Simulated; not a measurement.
## A computed series for Ge2Sb2Te5: pressure series

Take Ge₂Sb₂Te₅ in the Petrov stacking (Te-Sb-Te-Ge-Te-Te-Ge-Te-Sb, with Ge in the outer cation layers beside the Te–Te gap; space group P-3m1, No. 164; a = 4.2342 Å, c = 17.4364 Å) as the base.

Cell and atoms are relaxed at each pressure.

Levels (PAW, earlier PAW set): PBE-D3(BJ) (420 eV, scalar-relativistic without spin-orbit coupling); r2SCAN+rVV10 (500 eV, no spin-orbit coupling).

The base cell above is that of PBE-D3(BJ); each level relaxes its own structures.

```csv
case,"c/a ratio, PBE-D3(BJ)","c/a ratio, r2SCAN+rVV10"
pressure 0.3 GPa,4.114,4.180
pressure 0.7 GPa,4.108,4.154
pressure 1.5 GPa,4.040,4.122
pressure 3 GPa,4.029,4.084
```

PBE-D3(BJ) lies below r2SCAN+rVV10 in every row, by 0.047 to 0.082. They put the cases in the same order.

Load acts through the strain it causes; cell and atoms are relaxed under it. No phonon test of stability was made. The final runs are not spin-polarised. For PBE-D3(BJ), the program warned that a D3 coordination switch lies within reach, so dispersion energies are less smooth here. The abrupt drop of its c/a ratio between 0.7 and 1.5 GPa (4.108 to 4.040), which r2SCAN+rVV10 doesn't show, may be an artefact of this switch and is no evidence of a phase transition.
